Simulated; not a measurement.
The reference is WSe2 in the 2H-MoS2 type structure (space group P6_3/mmc, No. 194; a = 3.2790 Å, c = 12.7858 Å; layered, stacked along the Cartesian z axis).

(Cell as relaxed with PBE-D3(BJ).)

Levels (PAW, earlier PAW set): PBE-D3(BJ) (420 eV, no spin-orbit coupling); r2SCAN+rVV10 (500 eV, no spin-orbit coupling).

Each level relaxes its own structure.

| base | PBE-D3(BJ) | r2SCAN+rVV10 |
|---|---|---|
| volume per atom | 19.84 Å³ | 20.66 Å³ |
| lattice parameter a | 3.279 Å | 3.300 Å |
| band gap | 0.87 eV | 1.12 eV |

Perturbation: an isotropic linear strain of +1.22 %; the atoms relax in the strained cell.

```tsv
quantity	PBE-D3(BJ)	r2SCAN+rVV10
mean gap deformation potential ΔEg/Δln V	+1.8 eV	(withheld)
hole mass	1.3 mₑ along c, 0.70 mₑ across (at Γ, unstrained cell)	(withheld)
shift of the gap caused by the change	+0.06 eV	(withheld)
energy relative to the base (free energy F)	+5.2 meV/atom	(withheld)
```

Problem. Predict the r2SCAN+rVV10 column.

Solution. 
- mean gap deformation potential ΔEg/Δln V, r2SCAN+rVV10: +1.2 eV
- hole mass, r2SCAN+rVV10: 0.96 mₑ along c, 0.77 mₑ across (at Γ, unstrained cell)
- shift of the gap caused by the change, r2SCAN+rVV10: +0.04 eV
- energy relative to the base (free energy F), r2SCAN+rVV10: +5.4 meV/atom

PBE-D3(BJ)'s mean gap deformation potential ΔEg/Δln V lies 0.6 eV above r2SCAN+rVV10's; PBE-D3(BJ)'s shift of the gap caused by the change lies 0.02 eV above r2SCAN+rVV10's. Neither level is exact; r2SCAN+rVV10 is the comparison here, not a measurement.

With W present, leaving out spin-orbit coupling can change the band edges. Effective masses come from finite differences of ±0.01 Å⁻¹. Whether these cells are dynamically stable was not tested.
